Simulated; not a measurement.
An input (PBEsol (plane waves to 420 eV, PAW, no spin-orbit coupling)):

Input:
```yaml
crystal:
  lattice:
    - [4.2909145855, 0, 0]
    - [-2.1454572928, 3.7160410365, 0]
    - [0, 0, 5.0473272403]
  atoms:
    - { symbol: Nb, position: [0.3333333333, 0.6666666667, 0.75] }
    - { symbol: Nb, position: [0.6666666667, 0.3333333333, 0.25] }
    - { symbol: C, position: [0.112867682, 0.225735364, 0.25] }
    - { symbol: C, position: [0.887132318, 0.774264636, 0.75] }
    - { symbol: C, position: [0.887132318, 0.112867682, 0.75] }
    - { symbol: C, position: [0.112867682, 0.887132318, 0.25] }
    - { symbol: C, position: [0.774264636, 0.887132318, 0.25] }
    - { symbol: C, position: [0.225735364, 0.112867682, 0.75] }
basis: { ecutwfc: 420, ecutrho_ratio: 4, xc_grid: 2, fft_grid_basis: typed }
kpoints: { mp_grid: { grid: [13, 13, 9] } }
hamiltonian:
  xc: pbesol
  dispersion: none
  pseudopotentials: { kind: paw }
scf: { occupations: { method: fermi_dirac, width: 0.05 }, convergence: { dr2_threshold: 0.0000000008 } }
output: { forces: true, stress: true }
checkpoint: { write: state.ck, write_every: 1000 }
```

Question: Which symmetry and how many k-points will the program report, and about how many plane waves at Γ?

Answer: Space group P63/mmc (ITA 194) with 24 operations, k-points 105 of 1521, and 1559 plane waves at Γ.

Stability against distortions was not tested. All final runs are without spin polarisation. The cell was made from NbIr3 by this change: Ir → C; the result is a hypothetical phase, not in the database extracts checked. NbC3 changed shape or symmetry markedly on relaxing and may have left the parent's structure type.
